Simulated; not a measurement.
Consider TaS$_{2}$ in the CdI2 type structure (space group P-3m1, No. 164; layered, stacked along the Cartesian z axis; relaxed with 0.1 eV smearing).

```
CELL_PARAMETERS angstrom
      3.36936     0.00000     0.00000
     -1.68468     2.91795     0.00000
      0.00000     0.00000     5.94822
ATOMIC_POSITIONS crystal
  Ta 0.00000 0.00000 0.00000
  S  0.33333 0.66667 0.25509
  S  0.66667 0.33333 0.74491
```

Cartesian axes are those of the cell as printed.

All numbers come from r2SCAN+rVV10, scalar-relativistic without spin-orbit coupling, earlier PAW set.

Base values:

| Property | Value |
|---|---|
| Shortest interatomic distance | 2.467 Å |

The change: uniaxial strain ε_zz = +0.99 %, all other strain components held at zero, atoms relaxed at fixed cell.

### Question
Estimate the effect on the largest internal atomic displacement.

### Answer
The largest internal atomic displacement is 0.014 Å.

### Question
What happens to the stress?

### Answer
The stress (xx, yy, zz, yz, xz, xy; compression positive) amounts to (-0.1, -0.1, -0.4, 0.0, 0.0, 0.0) GPa.

### Question
Predict the new energy relative to the base.

### Answer
The energy hardly moves.

### Question
What happens to the shortest interatomic distance?

### Answer
The shortest interatomic distance is nearly the same (2.467 Å against 2.468 Å).

No phonon test of stability was made. The final runs are not spin-polarised. An odd electron count without spin: TaS2.
